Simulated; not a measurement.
# Ge: response to strain

Take Ge in the diamond structure (space group Fd-3m, No. 227) as the base.

```yaml
crystal:
  lattice:
    - [0.00000, 2.83720, 2.83720]
    - [2.83720, 0.00000, 2.83720]
    - [2.83720, 2.83720, 0.00000]
  atoms:
    - { symbol: Ge, position: [0.00000, 0.00000, 0.00000] }
    - { symbol: Ge, position: [0.25000, 0.25000, 0.25000] }
```

Cartesian axes are those of the cell as printed.

Strains are applied to the cell and any free atomic positions relax; under biaxial strain the out-of-plane vector relaxes too.

All numbers come from r2SCAN (PAW, scalar-relativistic without spin-orbit coupling).

Candidates:
(a) biaxial strain −2.50 %, plane normal [001], relaxed out of plane
(b) biaxial strain −2.00 %, plane normal [001], relaxed out of plane
(c) biaxial strain −1.00 %, plane normal [001], relaxed out of plane
(d) biaxial strain −0.50 %, plane normal [001], relaxed out of plane
(e) biaxial strain −1.50 %, plane normal [001], relaxed out of plane

### Question
Order them by out-of-plane strain, lowest first.

### Answer
(d) biaxial strain −0.50 %, plane normal [001], relaxed out of plane (+0.35 %), (c) biaxial strain −1.00 %, plane normal [001], relaxed out of plane (+0.70 %), (e) biaxial strain −1.50 %, plane normal [001], relaxed out of plane (+1.05 %), (b) biaxial strain −2.00 %, plane normal [001], relaxed out of plane (+1.39 %), (a) biaxial strain −2.50 %, plane normal [001], relaxed out of plane (+1.74 %)

Stability against distortions was not tested.
